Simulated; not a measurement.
A structure of (Ta,Al)(N,C) alloy cell Al5Ta11C14N2 (rock salt start) off equilibrium:

```yaml
crystal:
  lattice:
    - [4.43340, -4.43567, -4.43435]
    - [4.42866, 4.43219, 4.43309]
    - [4.43214, -4.43387, 4.43130]
  atoms:
    - { symbol: Ta, position: [0.76026, 0.99814, 0.74803] }
    - { symbol: Al, position: [0.74573, 0.24161, 0.99858] }
    - { symbol: Ta, position: [0.49705, 0.00023, 0.49588] }
    - { symbol: Ta, position: [0.74838, 0.50333, 0.24500] }
    - { symbol: Al, position: [0.49997, 0.24310, 0.75250] }
    - { symbol: Ta, position: [0.75165, 0.75096, 0.49596] }
    - { symbol: Ta, position: [0.24368, 0.00516, 0.25345] }
    - { symbol: Ta, position: [0.49597, 0.49272, 0.00346] }
    - { symbol: Al, position: [0.24884, 0.24869, 0.50612] }
    - { symbol: Ta, position: [0.50148, 0.74476, 0.25441] }
    - { symbol: Ta, position: [0.24582, 0.49058, 0.75512] }
    - { symbol: Al, position: [0.00602, 0.01070, 0.99487] }
    - { symbol: Al, position: [0.00041, 0.24846, 0.24472] }
    - { symbol: Ta, position: [0.24315, 0.74561, 0.00169] }
    - { symbol: Ta, position: [0.00443, 0.50118, 0.50157] }
    - { symbol: Ta, position: [0.00043, 0.75127, 0.75289] }
    - { symbol: C, position: [0.74823, 0.49530, 0.75079] }
    - { symbol: C, position: [0.75013, 0.75177, 0.00040] }
    - { symbol: C, position: [0.50009, 0.49893, 0.49941] }
    - { symbol: C, position: [0.75127, 0.00372, 0.24763] }
    - { symbol: C, position: [0.50134, 0.75280, 0.74989] }
    - { symbol: N, position: [0.74088, 0.24662, 0.51148] }
    - { symbol: C, position: [0.24684, 0.49789, 0.25169] }
    - { symbol: N, position: [0.51389, 0.02284, 0.98469] }
    - { symbol: C, position: [0.25090, 0.75109, 0.49806] }
    - { symbol: C, position: [0.49998, 0.24914, 0.25046] }
    - { symbol: C, position: [0.25275, 0.00337, 0.75031] }
    - { symbol: C, position: [0.99954, 0.49904, 0.00333] }
    - { symbol: C, position: [0.00132, 0.75025, 0.24940] }
    - { symbol: C, position: [0.25042, 0.24784, 0.99980] }
    - { symbol: C, position: [0.00080, 0.00492, 0.49824] }
    - { symbol: C, position: [0.99834, 0.24798, 0.75017] }
```

Method: PBE (plane waves to 420 eV, PAW). No spin–orbit coupling; the runs are not spin-polarised. Its k-point mesh 5×5×5, Fermi–Dirac width 0.05 eV.

Problem. What forces act on the atoms (eV/Å, in the order given), and what is the pressure?

Solution. 
```json
[
 {"atom": "Ta1", "Fx": "-0.408", "Fy": "-0.300", "Fz": "-0.033"},
 {"atom": "Al2", "Fx": "0.430", "Fy": "0.116", "Fz": "-0.041"},
 {"atom": "Ta3", "Fx": "-0.584", "Fy": "-0.404", "Fz": "0.100"},
 {"atom": "Ta4", "Fx": "0.418", "Fy": "0.449", "Fz": "0.065"},
 {"atom": "Al5", "Fx": "0.124", "Fy": "0.316", "Fz": "0.273"},
 {"atom": "Ta6", "Fx": "-0.062", "Fy": "-0.417", "Fz": "0.360"},
 {"atom": "Ta7", "Fx": "-0.026", "Fy": "-0.353", "Fz": "0.095"},
 {"atom": "Ta8", "Fx": "0.279", "Fy": "0.606", "Fz": "-0.070"},
 {"atom": "Al9", "Fx": "0.018", "Fy": "-0.012", "Fz": "0.007"},
 {"atom": "Ta10", "Fx": "-0.157", "Fy": "0.386", "Fz": "0.319"},
 {"atom": "Ta11", "Fx": "0.945", "Fy": "0.712", "Fz": "0.004"},
 {"atom": "Al12", "Fx": "0.069", "Fy": "-0.008", "Fz": "-0.014"},
 {"atom": "Al13", "Fx": "0.006", "Fy": "0.043", "Fz": "-0.184"},
 {"atom": "Ta14", "Fx": "0.316", "Fy": "-0.054", "Fz": "-0.308"},
 {"atom": "Ta15", "Fx": "0.722", "Fy": "0.128", "Fz": "0.180"},
 {"atom": "Ta16", "Fx": "-0.456", "Fy": "0.018", "Fz": "-0.334"},
 {"atom": "C17", "Fx": "-0.354", "Fy": "-0.320", "Fz": "0.000"},
 {"atom": "C18", "Fx": "0.527", "Fy": "-0.155", "Fz": "-0.076"},
 {"atom": "C19", "Fx": "-0.630", "Fy": "-0.621", "Fz": "0.098"},
 {"atom": "C20", "Fx": "0.279", "Fy": "0.353", "Fz": "-0.513"},
 {"atom": "C21", "Fx": "-0.230", "Fy": "-0.026", "Fz": "0.052"},
 {"atom": "N22", "Fx": "0.187", "Fy": "0.185", "Fz": "-0.243"},
 {"atom": "C23", "Fx": "-0.485", "Fy": "-0.411", "Fz": "-0.065"},
 {"atom": "N24", "Fx": "-0.234", "Fy": "-0.236", "Fz": "0.146"},
 {"atom": "C25", "Fx": "-0.019", "Fy": "-0.236", "Fz": "-0.038"},
 {"atom": "C26", "Fx": "0.007", "Fy": "0.196", "Fz": "-0.064"},
 {"atom": "C27", "Fx": "0.364", "Fy": "0.157", "Fz": "0.443"},
 {"atom": "C28", "Fx": "-0.691", "Fy": "-0.724", "Fz": "-0.168"},
 {"atom": "C29", "Fx": "-0.241", "Fy": "0.515", "Fz": "-0.032"},
 {"atom": "C30", "Fx": "-0.604", "Fy": "0.026", "Fz": "-0.044"},
 {"atom": "C31", "Fx": "0.476", "Fy": "0.519", "Fz": "-0.076"},
 {"atom": "C32", "Fx": "0.015", "Fy": "-0.448", "Fz": "0.160"}
]
```

Pressure: -3.21 GPa.
